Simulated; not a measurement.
A self-consistent single point of InGaCuAgSe4 (I-4, 8 atoms in the cell) with the unnamed code.

Method: LDA (PW92)+U, PAW files made with PBE (plane waves; the unnamed code).

```
InGaCuAgSe4
1.0
   -2.91863     2.91863     5.66664
    2.91863    -2.91863     5.66664
    2.91863     2.91863    -5.66664
In Ga Cu Ag Se
1 1 1 1 4
Direct
  0.50000   0.50000   0.00000
  0.75000   0.25000   0.50000
  0.00000   0.00000   0.00000
  0.25000   0.75000   0.50000
  0.65441   0.62618   0.52969
  0.37382   0.90351   0.02823
  0.09649   0.12472   0.47031
  0.87528   0.34559   0.97177
```

Reference input (self-consistent single point, DFT, LDA (PW92), plane waves, PAW files made with PBE): kpoints.mp_grid.grid = 5 5 5; hamiltonian.xc = lda; hamiltonian.pseudopotentials = {kind: paw} (the program's default PAW files); scf.occupations.method = methfessel_paxton; scf.occupations.width = 0.1 eV. This run's input differs from it in these lines:

Unnamed-code input:
```diff
@@ -19,2 +19,6 @@
   pseudopotentials: { paw: { folder: ./paw }, kind: paw }
+  hubbard:
+    sites:
+      - { species: Cu, l: d, u_eff: 5.0 }
+    projectors: ortho-atomic
 scf:
```

Output, abridged:

```
SCF iter   1: F=—  HF=-44715.112324 eV  |F-HF|=—  |Δ(HF+E_count)|=         —  Δρ=4.37e-2  dr2=3.19e0  ethr=2.48e-3  ⟨swp⟩=1.3  Hψ=7377  notcnv=0
all-band conjugate gradients solve this SCF's bands
preconditioner: auto → Resta (q_TF=auto, 2.548 Å⁻¹)
SCF iter   2: F=—  HF=-44714.257829 eV  |F-HF|=—  |Δ(HF+E_count)|=   8.54e-1  S|Δr|=    0.00e0  Δρ=2.49e-2  dr2=7.04e-1  ethr=2.48e-3  ⟨swp⟩=3.5  Hψ=2429  notcnv=0  defer=2
   [... lines left out ...]
SCF iter  10: F=—  HF=-44713.981729 eV  |F-HF|=—  |Δ(HF+E_count)|=   4.52e-6  S|Δr|=    0.00e0  Δρ=2.14e-5  dr2=6.56e-7  ethr=7.77e-9  ⟨swp⟩=2.0  Hψ=2094  notcnv=0  defer=148
SCF iter  11: F=—  HF=-44713.981729 eV  |F-HF|=—  |Δ(HF+E_count)|=   8.68e-8  S|Δr|=    0.00e0  Δρ=1.30e-5  dr2=1.99e-7  ethr=5.12e-10  ⟨swp⟩=2.0  Hψ=2654  notcnv=0  defer=148
SCF iter  12: F=-44713.981729 eV  HF=-44713.981729 eV  |F-HF|=5.11e-8  |Δ(HF+E_count)|=   2.27e-8  S|Δr|=    0.00e0  Δρ=4.81e-6  dr2=3.03e-8  ethr=7.81e-11  ⟨swp⟩=9.5  Hψ=7837  notcnv=0
SCF 1 converged in 12 iterations: F = -44713.981729 eV  dr2 = 3.03e-8
Stability not checked (fill_not_monotonic)
Free energy (F): -44713.981729 eV
Internal energy: -44713.981819 eV  (E = F + TS)
E sigma→0 (E₀):  -44713.981751 eV
Entropy (-TS):   0.000090 eV (0.011 meV/atom)
Fermi energy:    7.734494 eV
--- Forces (eV/Å), atoms counted from 1 ---
  atom   1  In    -0.00000000     0.00000000     0.00000000
  atom   2  Ga     0.00000000     0.00000000     0.00000000
  atom   3  Cu    -0.00000000    -0.00000000     0.00000000
  atom   4  Ag    -0.00000000    -0.00000000     0.00000000
   [... lines left out ...]
--- Stress (GPa, compression-positive) ---
       -1.839164      -0.000000      -0.000000
        0.000000      -1.839164      -0.000000
       -0.000000      -0.000000      -1.738261
  P = ⅓ Tr σ = -1.8055 GPa (-18.055 kbar)
  The stress holds the Pulay correction. Without it, at fixed plane waves, as pw.x and ABINIT print it: P = -1.8346 GPa
Occupation matrices written to occupation_matrices
```

The run converged in 12 iterations. Against the reference run the pressure goes from -1.91 to -1.81 GPa and the largest force goes from 0.230 to 0.140 eV/Å.

The starting cell comes from a database of computed structures (which also holds hypothetical and non-ambient phases and stackings), without a prior relaxation at this level. Its lattice was rescaled by a random factor within 2.5 % of one. Spin polarisation is off. The U value is a test value, and with U on an open shell several self-consistent states can exist. The unnamed code's pressure includes its estimate of the finite-basis (Pulay) stress. A gap is left out here, as mesh or smearing make it unsure.

Cost on one core of a shared machine: roughly 30 s.
